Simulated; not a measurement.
Point defects in BeTe

Consider a 16-atom supercell of BeTe in the zinc blende structure (space group F-43m, No. 216; a = 5.657 Å) at its relaxed geometry.

One neutral defect a cell, atoms relaxed at fixed cell.

Method: plane-wave PAW DFT at the r2SCAN level (unnamed code 500 eV), spin-orbit coupling left out.

```csv
case,pressure,largest displacement of a host atom from its site in the perfect cell
perfect supercell,0.0 GPa,–
Sr on a Be site,9.0 GPa,0.36 Å
Sb on a Te site,-0.3 GPa,0.02 Å
H interstitial (started 2.31 Å from the nearest host atom),0.6 GPa,0.25 Å
Li interstitial (started 2.31 Å from the nearest host atom),1.0 GPa,0.08 Å
```

BeTe itself is non-magnetic; each defect cell was run from one set of starting moments. The cell is small, so the values are those of an ordered compound at a high defect concentration; dilute-limit values will differ. The mesh was chosen for an insulator and is coarse for any defect cell without a gap. Seeded moments were not kept for Sr on a Be site, Sb on a Te site and Li interstitial (started 2.31 Å from the nearest host atom).
